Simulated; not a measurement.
# What pressure 30 GPa does to Mg2Sn

Base system: Mg$_{2}$Sn (space group Fm-3m, No. 225; a = 6.816 Å).

Perturbation: cell and atoms relaxed at a pressure of 30 GPa.

Computed with DFT with PBE, PAW potentials and a 420 eV plane-wave cutoff, no spin-orbit coupling. Settings: 12×12×12 k-points, 0.05 eV Fermi–Dirac smearing.

| quantity | base | changed | shift |
|---|---|---|---|
| volume per atom | 26.39 Å³ | 18.53 Å³ | -7.86 Å³ |
| enthalpy H = E + PV relative to the base's energy | – | +4.01 eV/atom | – |
| band gap | zero | zero | – |

Load acts through the strain it causes; cell and atoms are relaxed under it. Stability against distortions was not tested. No other phases were tried under pressure.
